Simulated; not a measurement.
**Amorphous carbon (C$_{64}$)**

The cell was made by melting and quenching with the CHGNet potential and then relaxed with DFT. The hot cell started wider than the set density and was brought back towards it in steps. It is the lowest in DFT energy of 2 quenches. It is a model cell: composition and starting density were chosen by hand, and all elements were melted together. No dispersion term was used.

The numbers are results of PBE, scalar-relativistic without spin-orbit coupling (plane waves to 420 eV, PAW), not measurements. Geometry, pressure, stress and energy are those of the PBE run. Its sampling: a 2×2×2 Γ-centred mesh; Fermi-Dirac width 0.01 eV; collinear spin, started from moments on atoms (at the end a net moment of 0.9 μB). In the spin-polarised cell the level spacing at the Fermi energy can part levels of unlike spin. The levels at the Fermi energy are partly filled. A closed spacing in one fast-quenched cell at PBE doesn't show the material to be a metal.

* **Number of atoms in the cell**: 64
* **Density (held, not predicted)**: 2.01 g/cm³
* **Volume per atom**: 9.94 Å³
* **Pressure on a 2×2×2 Γ-centred mesh**: -2.50 GPa
* **Largest force and stress component on that mesh (the relaxation ran on one k-point at (1/4, 1/4, 1/4))**: 0.39 eV/Å and 2.9 GPa
* **Energy relative to graphite (lowest mix at this level among the phases computed, not always the ambient ones)**: 0.753 eV/atom
* **Level spacing at the Fermi energy on a 2×2×2 Γ-centred mesh (PBE)**: within the smearing (under twice its width)
* **Net moment**: 0.86 μB

Cut-offs for bonds: C-C 1.74 Å.

```
Item                                                  Result
----------------------  ------------------------------------
Mean coordination of C  2.91 (9 with 2, 52 with 3, 3 with 4)
Mean C-C bond           1.445 Å (spread 0.069 Å, 93 counted)
Bond angle at C                    mean 120.5°, spread 13.6°
```

Its density started from a set value of 2.01 g/cm³. Cooling (nominally 820 K/ps over its main leg) ran many orders faster than in experiment, which tends to leave more defects and strain. A cell of this size samples the disorder only roughly. The volume was held where the preparation left it and the shape relaxed, at a PBE pressure of -2.5 GPa (tension). Stress components on the final sampling reach 2.9 GPa. On a 2×2×2 Γ-centred mesh force components of up to 0.39 eV/Å stay, since the relaxation ran on one k-point at (1/4, 1/4, 1/4).
